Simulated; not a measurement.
Data:

```
CELL_PARAMETERS angstrom
      3.98848    -0.05580    -0.05580
     -0.05580     3.98848    -0.05580
     -0.05580    -0.05580     3.98848
ATOMIC_POSITIONS crystal
  Tl 0.00000 0.00000 0.00000
  Br 0.50000 0.50000 0.50000
```

Calculation: r2SCAN+D4 with spin-orbit coupling, rigid bands (plane waves, PAW). Condition of this run: uniaxial stress along [111] of 1 GPa (compression positive) (the target of the relaxation). Cell: cell and atoms relaxed with r2SCAN+d4, then loaded as said.

Problem. What conductivity effective mass do dilute holes have at 300 K?

Solution. 0.45 mₑ.

Problem. What conductivity effective mass do dilute electrons have at 300 K?

Solution. 0.33 mₑ.

Problem. And the band gap?

Solution. 1.58 eV at this level; semilocal functionals usually fall short of the measured gap.

Rigid bands, one relaxation time for all states, no polarons. Geometry: cell and atoms relaxed with r2SCAN+D4.
